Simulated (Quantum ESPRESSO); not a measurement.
Effort and miss along a sweep of conv_thr: Na2S (Fm-3m, 3 atoms in the cell)

```
CELL_PARAMETERS angstrom
      0.00000     3.25403     3.25403
      3.25403     0.00000     3.25403
      3.25403     3.25403     0.00000
ATOMIC_POSITIONS crystal
  Na 0.25000 0.25000 0.25000
  Na 0.75000 0.75000 0.75000
  S  0.00000 0.00000 0.00000
```

Method of the run: PBE, PseudoDojo standard norm-conserving (PBE) pseudopotentials (plane waves; Quantum ESPRESSO).

Base settings: ecutwfc = 90 Ry; occupations = fixed; potentials = {Na: Na.upf, S: S.upf}; K_POINTS = automatic 7 7 7 0 0 0; nbnd = 16; conv_thr = 1e-10 Ry.

Misses are taken against the tightest run, 7.3e-14 Ry, which need not be fully converged itself.

The count of work is k-points × plane waves × bands × iterations; it is no time, and leaves out set-up, grids and terms that scale otherwise. 

The starting cell comes from a database of computed structures (which also holds hypothetical and non-ambient phases and stackings), without a prior relaxation at this level. Its lattice was rescaled by a random factor within 2.5 % of one.

| conv_thr | pressure less reference (GPa) | gap on the mesh less reference (eV) | count of work / reference |
|---|---|---|---|
| 0.0073 Ry | 0.67 | -0.034 | 0.25 |
| 0.00073 Ry | 0.03 | 0.006 | 0.33 |
| 7.3e-05 Ry | 0.03 | 0.006 | 0.33 |
| 7.3e-06 Ry | -0.04 | -0.003 | 0.42 |
| 7.3e-07 Ry | 0.00 | -0.001 | 0.58 |
| 7.3e-08 Ry | 0.01 | 0.000 | 0.67 |
| 7.3e-10 Ry | 0.00 | 0.000 | 0.75 |
| 1e-10 Ry | 0.00 | 0.000 | 0.83 |
| 7.3e-12 Ry | 0.00 | 0.000 | 0.92 |
| 7.3e-14 Ry | 0.00 | 0.000 | 1.0 |

Coarsest setting among those run that, with all tighter ones, holds the pressure within 0.1 GPa of the reference: 0.00073 Ry, off by 0.029 GPa; it needs 0.33 of the reference's count of work.

The step from 0.0073 Ry to 7.3e-07 Ry: it takes the miss in the pressure from 0.67 to 0.004 GPa, for 2.3 times the count of work.
